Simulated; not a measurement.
Defect migration in zinc-blende ZnTe: Zn vacancy, charge state -2. Calculation: PBE, PAW (plane waves to 420 eV).

64-site cell at the relaxed PBE lattice, one k-point at (0.250, 0.250, 0.250), smearing 0.01 eV, spin-restricted, no finite-size correction. No zero-point or tunnelling terms. Spin-orbit coupling is left out. The charge state is imposed; whether it is stable for some Fermi level was not computed. Forms of the defect that were not tried may lie lower.

Barriers: single points on a 2×2×2 k-point mesh shifted by half a step at the bands' geometries.

Relaxed starting cell (atoms counted from 1):

```xyz
63
Lattice="12.3600 0.0000 0.0000 0.0000 12.3600 0.0000 0.0000 0.0000 12.3600" Properties=species:S:1:pos:R:3 pbc="T T T"
Zn    -0.0052    -0.0033     6.1855
Zn    -0.0051     6.1778     0.0041
Zn    -0.0052     6.1828     6.1902
Zn     6.1730    -0.0070     0.0042
Zn     6.1778    -0.0043     6.1863
Zn     6.1810     6.1834     0.0004
Zn     6.1734     6.1770     6.1840
Te     1.5349     1.5346     4.6142
Te     1.4482     1.4472    10.8956
Te     1.5479     7.7223     4.6430
Te     1.5423     7.7434    10.8271
Te     7.7231     1.5475     4.6437
Te     7.7432     1.5415    10.8280
Te     7.7311     7.7293     4.6460
Te     7.7408     7.7395    10.8330
Zn    -0.0992     3.0220     3.0336
Zn     0.0792     3.0324     9.3235
Zn     0.0764     9.3173     3.0406
Zn    -0.0887     9.3446     9.3521
Zn     6.1670     3.0668     3.0737
Zn     6.1834     3.0734     9.2882
Zn     6.1835     9.2751     3.0828
Zn     6.1804     9.2822     9.2894
Te     1.5337     4.6056     1.5433
Te     1.5479     4.6367     7.7287
Te     1.4467    10.8894     1.4531
Te     1.5422    10.8198     7.7523
Te     7.7223     4.6369     1.5537
Te     7.7292     4.6384     7.7388
Te     7.7433    10.8200     1.5517
Te     7.7389    10.8268     7.7459
Zn     3.0235    -0.0974     3.0313
Zn     3.0336     0.0760     9.3218
Zn     3.0664     6.1619     3.0746
Zn     3.0749     6.1825     9.2867
Zn     9.3170     0.0757     3.0406
Zn     9.3427    -0.0849     9.3492
Zn     9.2803     6.1814     3.0811
Zn     9.2834     6.1747     9.2903
Te     4.6057     1.5360     1.5433
Te     4.6356     1.5483     7.7291
Te     4.6353     7.7218     1.5549
Te     4.6375     7.7318     7.7388
Te    10.8886     1.4469     1.4539
Te    10.8192     1.5444     7.7523
Te    10.8195     7.7456     1.5510
Te    10.8250     7.7394     7.7474
Zn     3.0242     3.0261    -0.0883
Zn     3.0692     3.0696     6.1676
Zn     3.0301     9.3153     0.0836
Zn     3.0735     9.2797     6.1902
Zn     9.3156     3.0311     0.0825
Zn     9.2780     3.0769     6.1911
Zn     9.3418     9.3454    -0.0781
Zn     9.2811     9.2823     6.1863
Te     4.6320     4.6305     4.6368
Te     4.6368     4.6372    10.8237
Te     4.6365    10.8154     4.6437
Te     4.6148    10.8181    10.8258
Te    10.8162     4.6377     4.6453
Te    10.8200     4.6144    10.8268
Te    10.8195    10.8192     4.6232
Te    10.9491    10.9501    10.9571
```
Cell charge -2.

End state 1 differs by these moves (Å; atoms that move under 0.08 Å are left out):

```
atom  element     Δx     Δy     Δz
----  -------  -----  -----  -----
1          Zn  -0.09  -0.06  -0.06
2          Zn  -0.08   0.08   0.09
3          Zn   0.08   0.04  -0.05
9          Te   0.10   0.10  -0.07
10         Te  -0.10   0.07  -0.09
16         Zn   0.09   0.06   0.07
17         Zn  -0.08   0.06  -0.04
18         Zn   0.00   2.99  -2.98
19         Zn   0.08  -0.08  -0.07
26         Te   0.01  -0.17   0.17
33         Zn   0.03  -0.10  -0.06
34         Zn  -0.03   0.06   0.11
36         Zn   0.00  -0.13   0.14
37         Zn  -0.06   0.07  -0.06
38         Zn   0.07   0.07  -0.06
44         Te  -0.07   0.07   0.11
46         Te   0.13   0.12   0.15
48         Zn   0.05   0.07   0.11
51         Zn  -0.05  -0.11  -0.06
52         Zn  -0.03   0.05  -0.05
54         Zn   0.01  -0.17   0.17
55         Zn   0.03   0.06  -0.05
62         Te   0.07  -0.10  -0.07
63         Te  -0.13  -0.14  -0.11
```

**Question.** What forward and backward barriers to end state 1 does PBE, PAW give?

**Answer.** forward 1.29 eV, backward 1.29 eV; at the saddle point atom 18 has neighbours Te at 2.55, 2 Te at 3.00, Te at 3.04, Te at 3.05 Å. The saddle point's order was not checked, and it lies on a symmetry element of the cell, where a band can be held.
